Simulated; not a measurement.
# Effective masses and thermopower of Mg2Ge under load (space group Immm)

Consider the following.

```
Mg2Ge
1.0
    0.01659     3.19518     3.17936
    3.19518     0.01659     3.17936
    3.21177     3.21177     0.00000
Mg Ge
2 1
Direct
  0.75035   0.75035   0.74965
  0.24965   0.24965   0.25035
  0.00000   0.00000   0.00000
```

Level of theory: r2SCAN with spin-orbit coupling, rigid bands (plane waves, PAW). Condition of this run: uniaxial stress along [110] of -1 GPa (compression positive) (the target of the relaxation). How the cell was made: cell and atoms relaxed with r2SCAN, then loaded as said.

The band gap is 0.34 eV. The electron conductivity mass (300 K, dilute) is 0.24 (x), 0.24 (y), 0.35 (z) mₑ. The hole conductivity mass (300 K, dilute) comes out as 0.44 mₑ. The effective density of states N_c (300 K) is 6.1e18 cm⁻³, the effective density of states N_v (300 K) is 1.2e19 cm⁻³ and the density-of-states mass, electrons is 0.39 mₑ. The density-of-states mass, holes is 0.62 mₑ, the Seebeck coefficient, n-type 1e19 cm⁻³, 300 K is -227 μV/K and the Seebeck coefficient, p-type 1e19 cm⁻³, 300 K is 304 μV/K. The best p-type power factor at 300 K for τ = 10 fs (best axis; densities from 1e16 to 1e21 cm⁻³ tried, whether or not they can be reached) comes out as 14.8 μW/(cm·K²) at 3e20 cm⁻³.

Rigid bands; masses and Seebeck coefficients take one relaxation time τ for all states and one kind of carrier; polarons and phonon drag are left out.
